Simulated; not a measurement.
The starting structures come from a database of crystals and need not be the phases stable at ambient conditions.

 Where the default PAW files enter, the runs use the earlier of the program's two default sets.

Here is the system:

```yaml
crystal:
  lattice:
    - [3.37770, 0.00000, 0.00000]
    - [0.00000, 4.42562, 0.00000]
    - [0.00000, 0.00000, 5.39653]
  atoms:
    - { symbol: Fe, position: [0.50000, 0.50000, 0.50000] }
    - { symbol: Fe, position: [0.00000, 0.00000, 0.00000] }
    - { symbol: S, position: [0.50000, 0.70041, 0.87818] }
    - { symbol: S, position: [0.50000, 0.29959, 0.12182] }
    - { symbol: S, position: [0.00000, 0.20041, 0.62182] }
    - { symbol: S, position: [0.00000, 0.79959, 0.37818] }
```

Space group of this cell: Pnnm. The cell is taken as given; by PBEsol its mean pressure is -5.9 GPa.

All values below come from PBEsol (plane waves, PAW).

The current runs along the normal of the first two printed vectors; no spin-orbit coupling. Scaled by the factor s: both lengths across the current (ions clamped). Meshes 10×8×6 and 10×8 across the current in all rows.

| s | mean pressure (GPa) | band gap (eV) |
|---|---|---|
| 0.98 | 0.7 | 0.93 |
| 1.00 | -5.9 | 0.82 |
| 1.02 | -11.0 | ? |

Take the slope of the band gap against ln s from the two given rows, extrapolate to s = 1.02, and say what the run there gives.

Slope = (0.93 − 0.82) / ln 0.98 = -5.44 eV. The line gives 0.82 + (-5.44) × ln 1.02 = 0.71 eV. The run gives 0.70 eV, 0.01 eV under the line, 11 % of the predicted step.
